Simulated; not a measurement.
## Au: response to strain

Take Au in the fcc (Cu type) structure (space group Fm-3m, No. 225; relaxed with 0.1 eV smearing) as the base.

```
CELL_PARAMETERS angstrom
      0.00000     2.07897     2.07897
      2.07897     0.00000     2.07897
      2.07897     2.07897     0.00000
ATOMIC_POSITIONS crystal
  Au 0.00000 0.00000 0.00000
```

Cartesian axes are those of the cell as printed.

Strains are applied to the cell and any free atomic positions relax; under biaxial strain the out-of-plane vector relaxes too; under stress the whole cell relaxes.

Calculations: plane-wave PAW DFT at the PBE level (unnamed code 420 eV), no SOC, earlier PAW set.

Candidates:
(a) biaxial strain +2.61 %, plane normal [111], relaxed out of plane
(b) strain tensor (xx, yy, zz, yz, xz, xy) = (+0.66, +1.84, −1.15, +0.32, −0.89, −0.10) %
(c) uniaxial strain ε_zz = +0.20 %
(d) uniaxial strain ε_xx = +5.99 %
(e) uniaxial stress, 0.5 GPa compression along x

Notes on the quantities. energy relative to the base: free energy F.

Q: Order them by energy relative to the base, highest first.

A: (d) uniaxial strain ε_xx = +5.99 % (+27 meV/atom), (a) biaxial strain +2.61 %, plane normal [111], relaxed out of plane (+6.9 meV/atom), (b) strain tensor (xx, yy, zz, yz, xz, xy) = (+0.66, +1.84, −1.15, +0.32, −0.89, −0.10) % (+2.2 meV/atom), (e) uniaxial stress, 0.5 GPa compression along x (+0.7 meV/atom), (c) uniaxial strain ε_zz = +0.20 % (0.0 meV/atom)

Beyond what the load breaks, stability against distortions was not tested.
